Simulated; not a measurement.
A geometry from early in the relaxation of CO on the (0001) surface of 4H silicon carbide (H on every top atom; a constructed slab, bottom: 1 H on 1 bottom sites), one in a cell of 33 Å², started at the site 'top H'.

Host crystal: 4H silicon carbide, with a band gap (PBE, scalar-relativistic without spin-orbit coupling).

```
CELL_PARAMETERS angstrom
      6.18818     0.00000     0.00000
     -3.09409     5.35912     0.00000
      0.00000     0.00000    30.00000
ATOMIC_POSITIONS crystal
  C  0.00000 0.00000 0.35699
  C  0.00000 0.50000 0.35699
  C  0.50000 0.00000 0.35699
  C  0.50000 0.50000 0.35699
  Si 0.33333 0.16667 0.37813
  Si 0.33333 0.66667 0.37813
  Si 0.83333 0.16667 0.37813
  Si 0.83333 0.66667 0.37813
  C  0.33333 0.16667 0.44144
  C  0.33333 0.66667 0.44144
  C  0.83333 0.16667 0.44144
  C  0.83333 0.66667 0.44144
  Si 0.00000 0.00000 0.46251
  Si 0.00000 0.50000 0.46251
  Si 0.50000 0.00000 0.46251
  Si 0.50000 0.50000 0.46251
  C  0.00000 0.00000 0.52569
  C  0.00000 0.50000 0.52569
  C  0.50000 0.00000 0.52569
  C  0.50000 0.50000 0.52569
  Si 0.16667 0.33333 0.54695
  Si 0.16667 0.83333 0.54695
  Si 0.66667 0.33333 0.54695
  Si 0.66667 0.83333 0.54695
  C  0.16667 0.33333 0.61039
  C  0.16667 0.83333 0.61039
  C  0.66667 0.33333 0.61039
  C  0.66667 0.83333 0.61039
  Si 0.00000 0.00000 0.63099
  Si 0.00000 0.50000 0.63099
  Si 0.50000 0.00000 0.63099
  Si 0.50000 0.50000 0.63099
  H  0.00000 0.00000 0.32024
  H  0.00000 0.50000 0.32024
  H  0.50000 0.00000 0.32024
  H  0.50000 0.50000 0.32024
  H  0.00000 0.00000 0.68097
  H  0.00000 0.50000 0.68097
  H  0.50000 0.00000 0.68097
  H  0.50000 0.50000 0.68097
  C  0.00000 0.50000 0.75697
  O  0.00000 0.50000 0.79530
```

Model: 42-atom slab, 10.8 Å thick at the start with caps and adatoms under the adsorbate (thin: gaps and levels are the slab's own), 4x4x1 mesh, Fermi-Dirac 0.01 eV, dipole correction, one frame; symmetry of the start imposed; no spin, no spin-orbit, no U.

Question: Which of the free atoms feel forces over three tenths of the largest in PBE with D3(BJ) dispersion, and what are they? Held atoms (counted from 1): 1, 2, 3, 4, 5, 6, 7, 8, 9, 10, 11, 12, 13, 14, 15, 16, 33, 34, 35, 36.

Answer: 

```json
[
 {"atom": "C41", "Fx (eV/Å)": "0.00", "Fy": "0.00", "Fz": "1.99"},
 {"atom": "O42", "Fx (eV/Å)": "0.00", "Fy": "0.00", "Fz": "-1.55"}
]
```
